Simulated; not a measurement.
Functionals compared on the (110) surface of CoSi in its 1x1 cell (cut with top plane Si, bottom plane Si), outermost plane spacing 0.58 Å in the ideal cut, in the program (plane waves, PAW). The structure was relaxed with PBE; the other rows are single points on it, each with its references at the same level. Cutoff 420 eV (500 eV for r2SCAN).

Set-up: 32 atoms, Co16Si16, 12.1 Å thick at the start; mesh 9x6x1; 0.1 eV smearing; dipole correction on; all atoms relaxed; start symmetry kept, larger cells not searched; no spin (magnetic order not tried), no spin-orbit, no U. These notes are the PBE run's.

| functional | surface energy (J/m²) | work function of the top face (eV) | rough cost of the single point |
|---|---|---|---|
| PBE | 1.97 | 4.98 | – |
| LDA | 2.48 | 5.20 | roughly 16 core-minutes |
| PBEsol | 2.37 | 5.05 | around 14 core-minutes (rough) |
| RPBE | ? | ? | about 9 core-minutes (a rough figure) |
| r2SCAN | 2.17 | 5.07 | around 21 core-minutes (rough) |

### Question
Complete the blanks.

### Answer

- RPBE, surface energy (J/m²): 1.77
- RPBE, work function of the top face (eV): 4.89

The program is an electronic-structure code.
